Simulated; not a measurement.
## Carrier properties of ZnO under load (space group R3m)

Input:

```xyz
2
Lattice="-0.0231 2.2614 2.2614 2.2614 -0.0231 2.2614 2.2614 2.2614 -0.0231" Properties=species:S:1:pos:R:3 pbc="T T T"
Zn     0.0056     0.0056     0.0056
O      3.3692     3.3692     3.3692
```

Level of theory: r2SCAN with spin-orbit coupling, rigid bands (plane waves, PAW). Condition of this run: uniaxial stress along [111] of 2 GPa (compression positive) (the target of the relaxation). Cell: cell and atoms relaxed with r2SCAN, then loaded as said.

- band gap: 1.10 eV
- electron conductivity mass (300 K, dilute): 0.196 mₑ
- hole conductivity mass (300 K, dilute): 1.74 mₑ
- effective density of states N_c (300 K): 2.1e18 cm⁻³
- effective density of states N_v (300 K): 7.9e19 cm⁻³
- density-of-states mass, electrons: 0.194 mₑ
- density-of-states mass, holes: 2.1 mₑ
- Seebeck coefficient, n-type 1e19 cm⁻³, 300 K: -112 μV/K
- best n-type power factor at 300 K for τ = 10 fs (along x, y or z, which are equivalent here; densities from 1e16 to 1e21 cm⁻³ tried, whether or not they can be reached): 1.68 μW/(cm·K²) at 1e19 cm⁻³
- Seebeck coefficient, p-type 1e19 cm⁻³, 300 K: 459 μV/K

Rigid bands; masses and Seebeck coefficients take one relaxation time τ for all states and one kind of carrier; polarons and phonon drag are left out.

This is zinc-blende ZnO, whose cubic symmetry the load along [111] lowers to R3m. It is not the form stable at room temperature and pressure, which is wurtzite (space group No. 186).
